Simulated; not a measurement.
Consider the following.

```
TaGa3
1.0
    3.81974     0.00000     0.00000
    0.00000     3.81974     0.00000
    1.90987    -1.90987     4.29358
Ta Ga
1 3
Direct
  0.00000   0.00000   0.00000
  0.50000   0.50000   0.00000
  0.25000   0.25000   0.50000
  0.75000   0.75000   0.50000
```

No spin polarisation.

Computed with DFT with PBEsol, PAW potentials and a 420 eV plane-wave cutoff, spin-orbit coupling left out. k-mesh 22×22×22 (Γ-centred); smearing 0.1 eV (Fermi–Dirac).

Problem. Predict the band gap.

Solution. Zero.

Problem. Predict the mean in-plane stress (compression positive).

Solution. -3.5 GPa.

The cells carry an imposed strain or load. No phonon test of stability was made. The final runs are not spin-polarised. The cell was made from TaGa$_{3}$ (space group I4/mmm, No. 139) by this change: biaxial strain +1.13 %, plane normal [001], relaxed out of plane.
